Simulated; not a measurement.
Starting geometry of a relaxation of a model of amorphous Si26O36C8, as a relaxation without the moments of this run left it. It is a model cell: composition and starting density were chosen by hand, and all elements were melted together.

```
C4O18Si13
1.0
   10.19413     0.00000     0.00000
    0.00000    10.19413     0.00000
    0.00000     0.00000    10.19413
Si O C
26 36 8
Direct
  0.89330   0.61843   0.73760
  0.75305   0.47015   0.08773
  0.07325   0.89668   0.91154
  0.51022   0.48341   0.41493
  0.85961   0.74504   0.95652
  0.16290   0.85331   0.32355
  0.84794   0.22299   0.05587
  0.60507   0.24355   0.53506
  0.38407   0.36091   0.19825
  0.80619   0.63090   0.42895
  0.15830   0.23176   0.10215
  0.44096   0.89913   0.26762
  0.94170   0.10177   0.70365
  0.47897   0.17511   0.77628
  0.63009   0.30410   0.97216
  0.11982   0.32377   0.40157
  0.86996   0.85515   0.23545
  0.67813   0.81594   0.64669
  0.75119   0.34238   0.77088
  0.23593   0.17873   0.66514
  0.09004   0.59460   0.50821
  0.28965   0.10840   0.36545
  0.37620   0.72556   0.51104
  0.26224   0.88183   0.69403
  0.32094   0.35847   0.91645
  0.79796   0.04143   0.45278
  0.67914   0.35299   0.62586
  0.15579   0.01092   0.36050
  0.02250   0.75650   0.96990
  0.03675   0.60006   0.66162
  0.54945   0.13270   0.63881
  0.95736   0.58158   0.41695
  0.44306   0.57936   0.52339
  0.31051   0.03281   0.66645
  0.29036   0.83288   0.22806
  0.14583   0.84050   0.58973
  0.46605   0.81417   0.41292
  0.57040   0.14994   0.90226
  0.70343   0.47816   0.24253
  0.42191   0.49261   0.27858
  0.84052   0.20707   0.76966
  0.17798   0.46559   0.47051
  0.79113   0.67524   0.59316
  0.08898   0.16141   0.72421
  0.82099   0.85004   0.08385
  0.38334   0.78327   0.66297
  0.41129   0.48694   0.96699
  0.21708   0.87522   0.84580
  0.91909   0.09042   0.54510
  0.82206   0.88817   0.83828
  0.79295   0.61233   0.02375
  0.89003   0.37479   0.09714
  0.49321   0.32539   0.45475
  0.02607   0.81992   0.24765
  0.73163   0.92307   0.53968
  0.22803   0.21073   0.50359
  0.84075   0.99840   0.30550
  0.69598   0.16361   0.43212
  0.84875   0.46783   0.77126
  0.21662   0.08422   0.03717
  0.17703   0.34994   0.99123
  0.78913   0.75310   0.32839
  0.24713   0.26503   0.25601
  0.68048   0.51793   0.36942
  0.45680   0.35375   0.03364
  0.93446   0.94917   0.80438
  0.34176   0.27745   0.76447
  0.18939   0.75079   0.48107
  0.00440   0.14077   0.07041
  0.08823   0.04478   0.02238
```

Level of theory: PBE, scalar-relativistic without spin-orbit coupling (plane waves to 420 eV, PAW). Sampling: the zone centre alone; Fermi-Dirac width 0.01 eV; collinear spin, started from moments on atoms (at the end a net moment of 0.0 μB, with unpaired spins of both signs, a broken-symmetry state; no other order was tried). The cell is held.

Neighbours within Si-Si 2.60 Å, Si-O 2.12 Å, Si-C 2.19 Å, O-O 1.58 Å, O-C 1.76 Å, C-C 1.78 Å count as bonded. Two cations that share two anions don't count as bonded, nor two that share one unless they lie closer than Si-Si 2.38 Å, Si-C 2.00 Å, C-C 1.63 Å.

Question: What does the relaxation do?

Answer: The energy falls by 1 meV/atom in 11 steps, and the largest force component goes from 0.74 to 0.024 eV/Å. Self-consistency was reached. Stress components of up to 2.2 GPa stay. Mean coordination at one set of cut-offs (metal atoms count anions alone where O, N, F or Cl are present): Si 3.65 to 3.73, O 2.06 to 2.06, C 3.38 to 3.38. The rise for Si is no new bond: one Si-Si pair (Si1 and Si5), at the cut-off of 2.60 Å from the start, slips just below it.

Question: Which 6 atoms move most, and how (Å, apart from the cell's own change and a common shift)?

Answer: 
```
atom     dx     dy     dz
----  -----  -----  -----
Si18   0.05   0.06   0.13
O50   -0.01  -0.06  -0.06
O55    0.03   0.01   0.06
O39    0.03  -0.03   0.03
O59    0.03  -0.04  -0.01
O46    0.02   0.03  -0.02
```
